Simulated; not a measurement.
Data:

```
KCl
1.0
    0.00000     3.19072     3.17476
    3.19072     0.00000     3.17476
    3.19072     3.19072     0.00000
K Cl
1 1
Direct
  0.00000   0.00000   0.00000
  0.50000   0.50000   0.50000
```

No spin polarisation.

All numbers come from PBE, no spin-orbit coupling. Settings: 9×9×9 k-points, 0.05 eV Fermi–Dirac smearing.

**Question.** Predict the gap character and stress.

**Answer.** The gap character is direct at Γ. The stress (xx, yy, zz, yz, xz, xy; compression positive) comes out as (0.03, 0.03, 0.19, 0.00, 0.00, 0.00) GPa.

The cells carry an imposed strain or load. Whether these cells are dynamically stable was not tested. The cell was made from KCl in the rock salt structure (space group Fm-3m, No. 225) by this change: uniaxial strain ε_zz = −0.50 %.
